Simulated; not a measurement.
Consider ZnF2 in the rutile structure (space group P4_2/mnm, No. 136; a = 4.8011 Å, c = 3.1749 Å). Axes: x, y, z lie along a, b, c of the conventional cell.

All numbers come from PBE (plane waves to 420 eV, PAW, no spin-orbit coupling).

Strains are applied to the cell and any free atomic positions relax.

One change was made to it. Results:

The band gap decreases by 0.02 eV (3.52 eV → 3.50 eV); the electron mass goes from 0.41 mₑ along c, 0.45 mₑ across (at Γ) to 0.41 mₑ along z, 0.45 mₑ across (at Γ); the pressure (mean of the normal stresses, compression positive) goes from zero to -6.7 kbar; the smallest direct gap drops by 0.02 eV (3.53 eV → 3.51 eV).

Name the change that was made.
(A) uniaxial strain ε_zz = +1.80 %
(B) uniaxial strain ε_zz = +0.60 %
(C) uniaxial strain ε_zz = +1.20 %
(D) uniaxial strain ε_zz = +2.40 %

B, uniaxial strain ε_zz = +0.60 %. For comparison, the electron mass in the other runs: uniaxial strain ε_zz = +1.80 % gives 0.40 mₑ along z, 0.44 mₑ across (at Γ); uniaxial strain ε_zz = +2.40 % gives 0.40 mₑ along z, 0.44 mₑ across (at Γ); uniaxial strain ε_zz = +1.20 % gives 0.40 mₑ along z, 0.45 mₑ across (at Γ).

Effective masses come from finite differences of ±0.01 Å⁻¹. No phonon test of stability was made.

The program is an electronic-structure code.
